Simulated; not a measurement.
A periodic model of partly ordered Al26O37 on rock-salt TiN (001): The frame is taken from a snapshot of dynamics held at 1350 K (mean kinetic temperature of the stretch 1324 K), run with the CHGNet potential and a short-range wall. O and N atoms were pushed apart under 1.9 Å during the dynamics, to hinder bonds among them. The film was packed at a set density and make-up, and crystal atoms are held in the hot stages. The stretch lasted under a few ps.

```xyz
127
Lattice="8.4938 0.0000 0.0000 0.0000 8.4938 0.0000 0.0000 0.0000 19.1576" Properties=species:S:1:pos:R:3 pbc="T T T"
N      2.0032     8.4684    19.0850
N      0.1251     1.9000     0.2548
N      2.0896     4.0852     0.2110
N      8.4580     6.1354     0.2711
N      6.3142     8.2247     0.1602
N      4.4190     1.7512    19.0421
N      6.4002     3.9124    19.0769
N      4.0948     5.9406     0.1487
N      2.2551     1.9641     2.1275
N      8.4550     8.2732     2.3694
N      2.1918     6.3265     2.5338
N      0.0952     4.3442     2.4437
N      6.5258     2.0553     2.3981
N      4.1965     8.2529     2.2552
N      6.3275     6.2008     2.2125
N      4.2098     3.8724     2.4304
N      2.1193     8.3070     4.5240
N      0.1404     2.0190     4.4222
N      2.1353     4.0919     4.4447
N      0.1786     6.2413     4.4036
N      6.3398     8.2039     4.5948
N      4.1087     1.9242     4.4818
N      6.2845     3.8254     4.4772
N      4.3301     6.1639     4.6948
N      2.1482     1.9969     6.7394
N      0.0748     8.1550     6.7109
N      2.3067     6.4527     6.7894
N      0.1471     4.2342     6.5523
N      6.4561     2.0817     6.5283
N      4.5604     8.2056     7.0136
N      6.3792     6.1101     6.7878
N      4.2080     4.1725     6.9398
Ti     8.3250     7.9911    19.1100
Ti     2.2094     1.8743    19.1378
Ti     0.0275     4.2129     0.2537
Ti     1.9865     6.2743     0.4292
Ti     4.2171     8.4175     0.3937
Ti     6.6032     2.0308     0.4152
Ti     4.1430     3.9932     0.3979
Ti     6.3269     6.2408     0.2033
Ti     8.4444     2.0031     2.3395
Ti     2.0040     8.2343     2.4927
Ti     8.3559     6.1048     2.5618
Ti     2.0621     4.1749     2.5622
Ti     4.2646     1.9292     2.3947
Ti     6.5170     8.2150     2.3785
Ti     4.1777     6.0685     2.5641
Ti     6.2656     4.1569     2.4153
Ti     0.0441     8.1452     4.6736
Ti     2.0749     1.7867     4.3082
Ti     0.2124     4.0983     4.7212
Ti     2.1993     6.1744     4.7276
Ti     4.2401     8.2510     4.4968
Ti     6.4409     1.8859     4.5074
Ti     4.3021     4.0317     4.4284
Ti     6.2699     5.8985     4.6838
Ti     0.0338     2.1215     6.4178
Ti     2.1638     8.4330     6.6842
Ti     0.1505     6.1756     6.7025
Ti     2.4402     4.1682     6.8212
Ti     4.1652     1.9587     6.5046
Ti     6.5170     8.3634     6.5406
Ti     4.4177     6.2422     6.9741
Ti     6.4425     3.9225     6.4649
Al     3.9904     7.6564    15.3278
Al     7.1505     6.3570    15.8430
Al     8.4020     8.2252    11.2432
Al     4.4800     4.2370    11.7553
Al     1.2017     5.2197    14.1184
Al     2.0630     2.3076    15.2597
Al     4.9427     0.4367     8.7899
Al     2.8298     6.4355    11.8265
Al     6.3217     3.8900    17.1160
Al     1.2727     5.0225    16.8567
Al     1.7423     8.4628    13.5218
Al     1.6734     3.9410     9.9413
Al     6.2956     1.9364    11.2352
Al     3.1812     1.1603    10.9884
Al     7.6540     3.2342    14.3462
Al     1.2233     1.2736     9.1319
Al     4.4504     2.0475    13.6926
Al     8.4348     1.9383    17.1762
Al     6.9734     3.3354     9.1479
Al     6.4470     0.2148    13.5862
Al     4.3485     4.3051    15.2749
Al     5.7593     7.0294    11.1261
Al     1.8176     8.3140    17.0398
Al     4.6343     6.1205    17.4797
Al     4.6513     1.6245    16.9831
Al     7.7707     4.9143    11.5588
O      4.4243     7.9772    17.0273
O      2.2076     6.5214    17.5906
O      4.3504     6.0953    15.4822
O      6.2399     3.9865    11.0334
O      6.7101     2.0316    13.4056
O      0.2255     2.4744    15.4398
O      2.2724     8.3146    15.2680
O      6.2517     0.2012    11.7426
O      5.0229     7.4253     9.6477
O      3.3539     1.3014     9.1704
O      5.9756     1.7288     9.4227
O      6.3514     2.2553    17.1941
O      0.1181     4.2701    13.2027
O      8.4121     3.9328    17.3461
O      4.2461     2.5308    15.3373
O      4.6886     3.8238    13.4873
O      8.4724     4.2358    10.0584
O      8.2047     2.1851     8.2493
O      6.6982     7.8261    15.0028
O      0.5525     6.0069    15.7552
O      0.0948     8.4414    12.9846
O      6.6217     4.4109    15.2973
O      7.5697     6.6132    11.3437
O      6.4865     5.8254    17.2709
O      2.4796     1.4843    16.9957
O      4.6364     6.1288    12.0728
O      4.7158     0.4209    14.3502
O      4.2938     2.3597    11.7938
O      2.9248     8.1965    11.7999
O      0.7121     8.1375     9.7246
O      2.2349     2.0953    13.4340
O      1.5836     2.3124    10.8065
O      2.2755     6.6354    13.4617
O      2.9025     4.7748    11.0815
O      8.4917     0.1787    17.0968
O      4.6017     4.2040    17.1088
O      2.2129     4.3397    15.0664
```

The numbers are results of PBE, scalar-relativistic without spin-orbit coupling (plane waves to 420 eV, PAW), not measurements. Sampling: a 2×2×1 Γ-centred mesh; Fermi-Dirac width 0.1 eV; no spin polarisation.

What static pressure (without the ions' kinetic part) does the frame have on this sampling and cutoff?

2.78 GPa

Predict the force on each atom.


```json
[
 {"atom": "N1", "Fx": "0.73", "Fy": "-1.76", "Fz": "1.37"},
 {"atom": "N2", "Fx": "-1.30", "Fy": "0.60", "Fz": "-2.15"},
 {"atom": "N3", "Fx": "-0.01", "Fy": "0.16", "Fz": "-0.58"},
 {"atom": "N4", "Fx": "-0.66", "Fy": "0.28", "Fz": "-0.44"},
 {"atom": "N5", "Fx": "0.47", "Fy": "0.63", "Fz": "0.51"},
 {"atom": "N6", "Fx": "-0.94", "Fy": "2.09", "Fz": "-0.10"},
 {"atom": "N7", "Fx": "-0.22", "Fy": "1.43", "Fz": "2.61"},
 {"atom": "N8", "Fx": "1.87", "Fy": "2.07", "Fz": "0.32"},
 {"atom": "N9", "Fx": "-1.24", "Fy": "-0.45", "Fz": "1.25"},
 {"atom": "N10", "Fx": "0.69", "Fy": "0.34", "Fz": "-0.30"},
 {"atom": "N11", "Fx": "-0.96", "Fy": "-2.43", "Fz": "-0.59"},
 {"atom": "N12", "Fx": "-1.44", "Fy": "-5.43", "Fz": "-0.79"},
 {"atom": "N13", "Fx": "-2.13", "Fy": "-1.43", "Fz": "-0.44"},
 {"atom": "N14", "Fx": "0.20", "Fy": "0.24", "Fz": "2.00"},
 {"atom": "N15", "Fx": "-0.33", "Fy": "-0.62", "Fz": "1.74"},
 {"atom": "N16", "Fx": "-0.14", "Fy": "2.73", "Fz": "-0.82"},
 {"atom": "N17", "Fx": "0.18", "Fy": "-0.52", "Fz": "1.31"},
 {"atom": "N18", "Fx": "-1.99", "Fy": "-0.60", "Fz": "-0.21"},
 {"atom": "N19", "Fx": "1.12", "Fy": "-0.64", "Fz": "2.79"},
 {"atom": "N20", "Fx": "-1.60", "Fy": "-1.46", "Fz": "4.09"},
 {"atom": "N21", "Fx": "0.73", "Fy": "0.19", "Fz": "-0.40"},
 {"atom": "N22", "Fx": "1.82", "Fy": "-0.40", "Fz": "0.40"},
 {"atom": "N23", "Fx": "1.63", "Fy": "2.53", "Fz": "0.05"},
 {"atom": "N24", "Fx": "-0.89", "Fy": "-0.31", "Fz": "0.05"},
 {"atom": "N25", "Fx": "0.19", "Fy": "0.41", "Fz": "-0.43"},
 {"atom": "N26", "Fx": "-0.27", "Fy": "1.79", "Fz": "0.00"},
 {"atom": "N27", "Fx": "-0.54", "Fy": "-2.18", "Fz": "0.67"},
 {"atom": "N28", "Fx": "-0.61", "Fy": "-1.54", "Fz": "1.85"},
 {"atom": "N29", "Fx": "-1.25", "Fy": "-3.44", "Fz": "0.13"},
 {"atom": "N30", "Fx": "-1.26", "Fy": "2.64", "Fz": "-0.11"},
 {"atom": "N31", "Fx": "0.95", "Fy": "0.31", "Fz": "-0.64"},
 {"atom": "N32", "Fx": "3.30", "Fy": "-1.51", "Fz": "-0.74"},
 {"atom": "Ti33", "Fx": "0.50", "Fy": "3.14", "Fz": "1.38"},
 {"atom": "Ti34", "Fx": "-0.62", "Fy": "1.10", "Fz": "2.58"},
 {"atom": "Ti35", "Fx": "0.40", "Fy": "-1.13", "Fz": "1.06"},
 {"atom": "Ti36", "Fx": "1.14", "Fy": "-0.52", "Fz": "-0.77"},
 {"atom": "Ti37", "Fx": "0.57", "Fy": "-2.59", "Fz": "-1.64"},
 {"atom": "Ti38", "Fx": "-1.56", "Fy": "-1.30", "Fz": "-1.15"},
 {"atom": "Ti39", "Fx": "0.18", "Fy": "-0.36", "Fz": "-0.78"},
 {"atom": "Ti40", "Fx": "1.38", "Fy": "-1.34", "Fz": "1.93"},
 {"atom": "Ti41", "Fx": "3.05", "Fy": "-0.12", "Fz": "0.48"},
 {"atom": "Ti42", "Fx": "-0.11", "Fy": "1.87", "Fz": "-1.36"},
 {"atom": "Ti43", "Fx": "0.65", "Fy": "3.53", "Fz": "-2.13"},
 {"atom": "Ti44", "Fx": "1.54", "Fy": "-0.41", "Fz": "-3.27"},
 {"atom": "Ti45", "Fx": "0.34", "Fy": "-1.15", "Fz": "0.33"},
 {"atom": "Ti46", "Fx": "-1.51", "Fy": "0.71", "Fz": "0.27"},
 {"atom": "Ti47", "Fx": "1.29", "Fy": "0.33", "Fz": "-1.51"},
 {"atom": "Ti48", "Fx": "1.35", "Fy": "-0.94", "Fz": "-0.12"},
 {"atom": "Ti49", "Fx": "0.02", "Fy": "2.06", "Fz": "-1.70"},
 {"atom": "Ti50", "Fx": "0.89", "Fy": "1.52", "Fz": "0.70"},
 {"atom": "Ti51", "Fx": "-1.41", "Fy": "0.97", "Fz": "-4.41"},
 {"atom": "Ti52", "Fx": "1.05", "Fy": "1.25", "Fz": "-1.18"},
 {"atom": "Ti53", "Fx": "0.59", "Fy": "0.24", "Fz": "-0.18"},
 {"atom": "Ti54", "Fx": "-0.01", "Fy": "-0.40", "Fz": "-1.47"},
 {"atom": "Ti55", "Fx": "-2.00", "Fy": "0.08", "Fz": "0.95"},
 {"atom": "Ti56", "Fx": "1.33", "Fy": "2.93", "Fz": "-0.90"},
 {"atom": "Ti57", "Fx": "1.37", "Fy": "-1.59", "Fz": "2.01"},
 {"atom": "Ti58", "Fx": "-0.12", "Fy": "-1.01", "Fz": "-1.59"},
 {"atom": "Ti59", "Fx": "-0.51", "Fy": "0.16", "Fz": "-0.60"},
 {"atom": "Ti60", "Fx": "-4.09", "Fy": "-0.56", "Fz": "-0.04"},
 {"atom": "Ti61", "Fx": "0.63", "Fy": "0.28", "Fz": "-0.19"},
 {"atom": "Ti62", "Fx": "0.55", "Fy": "-0.41", "Fz": "-0.71"},
 {"atom": "Ti63", "Fx": "0.29", "Fy": "-0.45", "Fz": "-1.64"},
 {"atom": "Ti64", "Fx": "-1.09", "Fy": "2.93", "Fz": "2.01"},
 {"atom": "Al65", "Fx": "-0.54", "Fy": "3.17", "Fz": "-0.87"},
 {"atom": "Al66", "Fx": "1.90", "Fy": "0.69", "Fz": "-3.14"},
 {"atom": "Al67", "Fx": "-0.76", "Fy": "0.09", "Fz": "0.21"},
 {"atom": "Al68", "Fx": "0.78", "Fy": "0.21", "Fz": "1.47"},
 {"atom": "Al69", "Fx": "0.49", "Fy": "4.39", "Fz": "0.06"},
 {"atom": "Al70", "Fx": "0.80", "Fy": "0.54", "Fz": "-1.60"},
 {"atom": "Al71", "Fx": "-1.55", "Fy": "-0.30", "Fz": "0.08"},
 {"atom": "Al72", "Fx": "2.43", "Fy": "-0.16", "Fz": "-0.57"},
 {"atom": "Al73", "Fx": "2.60", "Fy": "4.54", "Fz": "1.04"},
 {"atom": "Al74", "Fx": "2.07", "Fy": "-0.36", "Fz": "2.09"},
 {"atom": "Al75", "Fx": "1.18", "Fy": "1.07", "Fz": "-0.15"},
 {"atom": "Al76", "Fx": "1.70", "Fy": "-0.68", "Fz": "-0.62"},
 {"atom": "Al77", "Fx": "-1.04", "Fy": "0.52", "Fz": "0.81"},
 {"atom": "Al78", "Fx": "-1.44", "Fy": "3.71", "Fz": "-0.91"},
 {"atom": "Al79", "Fx": "-2.02", "Fy": "0.15", "Fz": "-0.88"},
 {"atom": "Al80", "Fx": "-0.82", "Fy": "1.33", "Fz": "-0.11"},
 {"atom": "Al81", "Fx": "-1.39", "Fy": "1.34", "Fz": "-2.04"},
 {"atom": "Al82", "Fx": "-2.06", "Fy": "1.17", "Fz": "0.86"},
 {"atom": "Al83", "Fx": "1.23", "Fy": "-0.19", "Fz": "-1.38"},
 {"atom": "Al84", "Fx": "1.52", "Fy": "0.59", "Fz": "0.60"},
 {"atom": "Al85", "Fx": "0.05", "Fy": "1.44", "Fz": "-2.07"},
 {"atom": "Al86", "Fx": "0.36", "Fy": "0.66", "Fz": "-0.32"},
 {"atom": "Al87", "Fx": "-0.16", "Fy": "-2.06", "Fz": "0.91"},
 {"atom": "Al88", "Fx": "-2.28", "Fy": "0.29", "Fz": "-2.07"},
 {"atom": "Al89", "Fx": "-0.74", "Fy": "-0.77", "Fz": "1.16"},
 {"atom": "Al90", "Fx": "0.45", "Fy": "-1.98", "Fz": "-0.66"},
 {"atom": "O91", "Fx": "0.01", "Fy": "2.15", "Fz": "0.83"},
 {"atom": "O92", "Fx": "-0.48", "Fy": "-1.87", "Fz": "-2.16"},
 {"atom": "O93", "Fx": "0.73", "Fy": "-3.94", "Fz": "0.47"},
 {"atom": "O94", "Fx": "-0.53", "Fy": "-0.36", "Fz": "0.59"},
 {"atom": "O95", "Fx": "-0.89", "Fy": "-0.14", "Fz": "-0.14"},
 {"atom": "O96", "Fx": "1.73", "Fy": "-1.78", "Fz": "0.57"},
 {"atom": "O97", "Fx": "-0.13", "Fy": "0.14", "Fz": "-0.51"},
 {"atom": "O98", "Fx": "-0.35", "Fy": "-1.03", "Fz": "0.72"},
 {"atom": "O99", "Fx": "0.15", "Fy": "-0.13", "Fz": "-0.56"},
 {"atom": "O100", "Fx": "-0.47", "Fy": "-1.52", "Fz": "0.69"},
 {"atom": "O101", "Fx": "0.40", "Fy": "0.62", "Fz": "1.57"},
 {"atom": "O102", "Fx": "1.31", "Fy": "-5.17", "Fz": "-1.00"},
 {"atom": "O103", "Fx": "-1.90", "Fy": "0.69", "Fz": "-1.73"},
 {"atom": "O104", "Fx": "0.87", "Fy": "-0.61", "Fz": "0.62"},
 {"atom": "O105", "Fx": "-1.26", "Fy": "-1.33", "Fz": "3.93"},
 {"atom": "O106", "Fx": "-0.48", "Fy": "2.20", "Fz": "0.81"},
 {"atom": "O107", "Fx": "-1.11", "Fy": "0.99", "Fz": "0.82"},
 {"atom": "O108", "Fx": "2.12", "Fy": "-0.63", "Fz": "3.73"},
 {"atom": "O109", "Fx": "1.30", "Fy": "-2.73", "Fz": "0.91"},
 {"atom": "O110", "Fx": "-4.16", "Fy": "1.76", "Fz": "-3.98"},
 {"atom": "O111", "Fx": "-0.10", "Fy": "0.11", "Fz": "-0.25"},
 {"atom": "O112", "Fx": "0.25", "Fy": "-0.17", "Fz": "-0.20"},
 {"atom": "O113", "Fx": "-1.37", "Fy": "-0.69", "Fz": "0.05"},
 {"atom": "O114", "Fx": "-1.59", "Fy": "1.11", "Fz": "2.55"},
 {"atom": "O115", "Fx": "-0.22", "Fy": "3.09", "Fz": "-0.67"},
 {"atom": "O116", "Fx": "0.60", "Fy": "-0.49", "Fz": "-0.04"},
 {"atom": "O117", "Fx": "0.16", "Fy": "-0.30", "Fz": "-2.78"},
 {"atom": "O118", "Fx": "1.57", "Fy": "-2.72", "Fz": "-1.63"},
 {"atom": "O119", "Fx": "-1.02", "Fy": "0.30", "Fz": "0.51"},
 {"atom": "O120", "Fx": "0.57", "Fy": "1.15", "Fz": "0.05"},
 {"atom": "O121", "Fx": "0.99", "Fy": "-3.06", "Fz": "2.49"},
 {"atom": "O122", "Fx": "0.86", "Fy": "-2.03", "Fz": "-2.03"},
 {"atom": "O123", "Fx": "-2.46", "Fy": "-2.28", "Fz": "0.46"},
 {"atom": "O124", "Fx": "-1.69", "Fy": "0.37", "Fz": "-0.39"},
 {"atom": "O125", "Fx": "1.04", "Fy": "-0.81", "Fz": "0.69"},
 {"atom": "O126", "Fx": "-2.26", "Fy": "0.65", "Fz": "0.33"},
 {"atom": "O127", "Fx": "2.82", "Fy": "-3.49", "Fz": "4.08"}
]
```
(forces in eV/Å)
